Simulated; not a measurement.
For cubic perovskite RbCaF₃ (cubic form, which distorts at low temperature), PBE (PAW) gives:

| Quantity | Value |
|---|---|
| equilibrium lattice constant a | 4.514 Å |
| bulk modulus | 47.2 GPa |
| cohesive energy | 4.68 eV/atom |
| band gap | 6.41 eV |

**Question.** What does HSE06 (PAW) give for the same quantities?

**Answer.** 
- lattice constant a: 4.479 Å (shrinks by 0.8 %)
- bulk modulus: 50.7 GPa (increases by 7.4 %)
- cohesive energy: 4.55 eV/atom (decreases by 0.13 eV/atom)
- band gap: 8.57 eV (goes up by 2.16 eV)

Changes are worked out from the printed values.

Unless a cell is named, each level is at its own relaxed cell (PBE 18.40, HSE06 17.97 Å³/atom).

Levels without +SOC have no spin–orbit coupling; where heavier elements are present it shifts gaps, mostly down, and can invert bands. Density-functional gaps are differences of (generalised) Kohn–Sham levels.

Caveats: the relaxation could not lower the start's symmetry, so the cell can be a saddle point above a distorted one (PBE, HSE06). The program's density-functional and Hartree–Fock values are scalar-relativistic unless marked +SOC, with PAW data made under PBE.

The program is a quantum-chemistry and plane-wave code.
